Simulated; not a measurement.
ZnO under load (space group P6_3mc), the program with PBE with spin-orbit coupling, rigid bands. Condition of this run: biaxial stress in the c plane of 2.2 GPa (compression positive) (the target of the relaxation). Band gap 0.78 eV, N_c = 1.62e18 cm⁻³ and N_v = 8.13e19 cm⁻³ at 300 K, conductivity masses along z (a = (3.20, 0.00, 0.00) Å; b = (-1.60, 2.77, 0.00) Å; c = (0.00, 0.00, 5.27) Å) of 0.163 mₑ (electrons) and 2.73 mₑ (holes). Take k_BT = 0.02585 eV.

Task: Find the intrinsic carrier density and the intrinsic Fermi level.

Result: n_i = √(N_c N_v) exp(−E_g/2k_BT) = 1.15e19 × exp(−15.09) = 3.2e12 cm⁻³. The level lies (k_BT/2) ln(N_v/N_c) = 51 meV from mid-gap (positive towards the conduction band). Each 0.1 eV added to the gap lowers n_i by a factor of 6.9.

Task: A film of it is 8 nm thick, with its normal along the direction named. Estimate the confinement energies in an infinite well.

Result: ħ²π²/(2m t²) = 0.376 eV·nm²/(m/mₑ × t²) gives 36.0 meV for electrons and 2.15 meV for holes, so the gap would widen to about 0.82 eV. Finite barriers and nonparabolic bands lower this, and with several valleys or bands the heaviest mass along the normal sets the lowest level, not this average.

Task: What thermal injection velocity √(2k_BT/πm) limits a ballistic channel along the direction named?

Result: 1.33e7 cm/s for electrons and 3.26e6 cm/s for holes, a ratio of √(m_h/m_e) = 4.09, for dilute carriers.

Rigid bands with the computed gap, which PBE puts far too low for ZnO: the real intrinsic density is many orders of magnitude smaller. PBE also makes the electrons too light. Masses take one relaxation time for all states. Geometry: cell and atoms relaxed with PBEsol.
